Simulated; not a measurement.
## Effect of pressure −1 GPa on La2O3

The parent structure is La2O3 (space group P-3m1, No. 164; a = 3.9352 Å, c = 6.1257 Å).

It is then changed as follows: hydrostatic tension (pressure −1 GPa).

All numbers come from r2SCAN (plane waves to 500 eV, PAW, scalar-relativistic without spin-orbit coupling), earlier PAW set. Γ-centred 10×10×6 mesh, Fermi–Dirac width 0.05 eV.

| quantity | base | changed | shift |
|---|---|---|---|
| volume per atom | 16.43 Å³ | 16.58 Å³ | +0.145 Å³ |
| density | 6.59 g/cm³ | 6.53 g/cm³ | -0.06 g/cm³ |
| lattice parameter a | 3.935 Å | 3.941 Å | +0.006 Å |
| c/a ratio | 1.557 | 1.563 | +0.006 |
| shortest interatomic distance | 2.366 Å | 2.370 Å | +0.004 Å |
| band gap | 4.23 eV | 4.22 eV | -0.004 eV |
| gap character | indirect, L → K | indirect, L → K | – |
| width of the top valence band | 0.38 eV | 0.38 eV | -0.007 eV |
| electron mass (principal values) | 1.3 mₑ (at K) | 1.3 mₑ (at K) | – |

Load acts through the strain it causes; cell and atoms are relaxed under it. Masses are band curvatures over ±0.01 Å⁻¹ around the edge. One number stands for values within 4 % of each other. No phonon test of stability was made.

The program is an electronic-structure code.
